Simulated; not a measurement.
# SnS under a change: uniaxial strain ε_yy = −1.38 %

The parent structure is SnS in the GeS type structure (space group Pnma, No. 62; a = 10.912 Å, b = 3.953 Å, c = 4.112 Å). Axes: x, y, z lie along a, b, c of the conventional cell.

Now apply this change: uniaxial strain ε_yy = −1.38 %, all other strain components held at zero; the atoms relax in the strained cell.

Computed with DFT with PBEsol-D3(BJ), PAW potentials and a 420 eV plane-wave cutoff, no SOC. k-mesh 3×8×8 (Γ-centred); smearing 0.05 eV (Fermi–Dirac).

```json
[
 {"quantity": "volume per atom", "base": "22.17 Å³", "changed": "21.87 Å³", "shift": "-0.306 Å³"},
 {"quantity": "space group", "base": "Pnma (No. 62)", "changed": "Pnma (No. 62)", "shift": "–"},
 {"quantity": "energy relative to the base (free energy F)", "base": "0 meV/atom", "changed": "+1.4 meV/atom", "shift": "+1.4 meV/atom"},
 {"quantity": "pressure (mean of the normal stresses, compression positive)", "base": "0.00 GPa", "changed": "0.82 GPa", "shift": "+0.826 GPa"},
 {"quantity": "band gap", "base": "0.30 eV", "changed": "0.08 eV", "shift": "-0.22 eV"},
 {"quantity": "gap character", "base": "indirect, Γ–Z (83 % along) → Γ", "changed": "indirect, Γ–Z (83 % along) → Γ", "shift": "–"},
 {"quantity": "width of the top valence band", "base": "2.17 eV", "changed": "2.35 eV", "shift": "+0.187 eV"},
 {"quantity": "stress (xx, yy, zz, yz, xz, xy; compression positive)", "base": "–", "changed": "(0.38, 1.44, 0.65, 0.00, 0.00, 0.00) GPa", "shift": "–"}
]
```

Cost of the whole job for the changed cell (relaxation, final SCF and bands): very roughly 2.3 core-minutes.

The band edges were read at the points of a coarse k-path, so the true gaps can be somewhat smaller. No phonon test of stability was made. The zero or small gap of SnS under uniaxial strain ε_yy = −1.38 % can change with the level of theory.
